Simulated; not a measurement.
Consider a (11-20) superlattice of 7 layers of BN and 7 of BeO (both in the wurtzite type), in-plane lattice that of BN; the cell holds B14N14Be14O14 (BN held in this type, which need not be the stable form). Offsets are the edge of BeO less that of BN.

These are PBE (plane waves to 420 eV, PAW) values and carry that method's errors. No spin–orbit coupling; PBE gaps are too small against experiment. Its k-point mesh 6×6×2, Fermi–Dirac width 0.01 eV.

### Question
Predict its period, gap and band alignment.

### Answer
- period = 18.76 Å
- in-plane lattice vector = 4.425 Å
- strain of bulk BeO held on this lattice, in plane and along the normal = -5.80 and -4.09 %, then +3.25 %
- PBE gap of the superlattice over the mesh and listed points off it = 5.74 eV
- valence offset, BeO less BN (PBE) = -2.53 eV
- conduction offset, BeO less BN (PBE) = +0.21 eV
- alignment (PBE) = type I (straddling)
